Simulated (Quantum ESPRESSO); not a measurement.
Checking a run of Quantum ESPRESSO on a (001) slab of RbCl (cut from a parent of space group no. 225; 8 atoms in the cell). The aim is a self-consistent single point with DFT, LDA (PW92), plane waves, PseudoDojo standard norm-conserving (LDA) pseudopotentials.

Cell that was meant: a = 4.6792 Å, b = 6.6174 Å, c = 25.9261 Å, α = 90.00°, β = 90.00°, γ = 135.00°.

Part of the input:

```fortran
  ibrav = 0
  nat = 8
  ntyp = 2
  ecutwfc = 30
  occupations = 'smearing'
  smearing = 'fd'
  degauss = 0.0073499
```

Log, with long lists cut:

```
     Presently no symmetry can be used with electric field
     G-vector sticks info
     --------------------
   [... lines left out ...]

     Dense  grid:    85159 G-vectors     FFT dimensions: (  32,  45, 180)

     Initial potential from superposition of free atoms

     starting charge      63.9197, renormalised to      64.0000

     negative rho (up, down):  2.434E-04 0.000E+00

     Adding external electric field

     Computed dipole along edir(3) :
        Dipole               -0.0044 Ry au,         -0.0112 Debye
        Dipole field         -0.0000 Ry au,

        Potential amp.        0.0013 Ry
        Total length         46.5436 bohr
     Self-consistent Calculation

     iteration #  1     ecut=    30.00 Ry     beta= 0.30

     Threshold (ethr) on eigenvalues was too large:
     Diagonalizing with lowered threshold

     Adding external electric field

     Computed dipole along edir(3) :
        Dipole               -0.0025 Ry au,         -0.0063 Debye
        Dipole field         -0.0000 Ry au,

        Potential amp.        0.0008 Ry
        Total length         46.5436 bohr

     total energy              =    -349.11930438 Ry
     estimated scf accuracy    <       0.36799117 Ry

   [... lines left out ...]
        Dipole field         -0.0008 Ry au,

        Potential amp.        0.0743 Ry
        Total length         46.5436 bohr

     total energy              =    -349.04073055 Ry
     estimated scf accuracy    <          1.0E-09 Ry

     iteration # 30     ecut=    30.00 Ry     beta= 0.30

     Adding external electric field

     Computed dipole along edir(3) :
        Dipole               -0.2433 Ry au,         -0.6184 Debye
        Dipole field         -0.0008 Ry au,

        Potential amp.        0.0743 Ry
        Total length         46.5436 bohr
     End of self-consistent calculation

     the Fermi energy is    -0.1612 ev

!    total energy              =    -349.04073055 Ry
     estimated scf accuracy    <          6.7E-10 Ry
     smearing contrib. (-TS)   =      -0.00000000 Ry
     internal energy E=F+TS    =    -349.04073055 Ry

     electric field correction =       0.00019417 Ry

     convergence has been achieved in  30 iterations

     Forces acting on atoms (cartesian axes, Ry/au):

     atom    1 type  1   force =     0.00046762    0.00332079   -0.01218762
     atom    2 type  1   force =     0.00060794   -0.00123729    0.00424180
     atom    3 type  1   force =    -0.00014423    0.00139406   -0.00757080
     atom    4 type  1   force =     0.00603383    0.00901953   -0.01060498
     atom    5 type  2   force =    -0.00059049   -0.00490212    0.00320828
     atom    6 type  2   force =    -0.00095214    0.00208782    0.00798207
     atom    7 type  2   force =    -0.00131590   -0.00088648   -0.00200202
     atom    8 type  2   force =    -0.00410664   -0.00879631    0.01693325

     Total force =     0.030989     Total SCF correction =     0.000072

   JOB DONE.
```

### Question
Is this run sound? If not, what is wrong?

### Answer
The run is not sound. The fault is an energy in the wrong unit. A bare number is read in the key's own unit, and eV, Ry (13.6 eV) and Ha (27.2 eV) lie far apart, so the setting ends up far from the one that was meant. To fix it, convert the value to the unit that the key expects. The run converged in 30 iterations without an error; against the sound input the free energy rises by 214 meV/atom, the largest force moves little (0.494 to 0.502 eV/Å) and the gap on the mesh moves little (3.666 to 3.674 eV).

An input that runs soundly differs in these lines (not the only fix; some lines may just follow from the change or write a value another way):
```diff
-  ecutwfc = 30
+  ecutwfc = 60
```

With that input, the run converged in 29 iterations: free energy E − TS -4750.6553 eV; top of the valence band (on the code's own zero) -2.09 eV; gap on the k-point mesh 3.67 eV; largest force (vector length) 0.494 eV/Å (DFT, LDA (PW92), plane waves, PseudoDojo standard norm-conserving (LDA) pseudopotentials).

On the sound input: the starting cell comes from a database of computed structures (which also holds hypothetical and non-ambient phases and stackings), without a prior relaxation at this level. The slab is cut from that crystal, and its faces are unrelaxed. Its atoms were displaced at random. Spin polarisation is off, though cut faces can carry moments; a gap of a slab can lie between surface states.
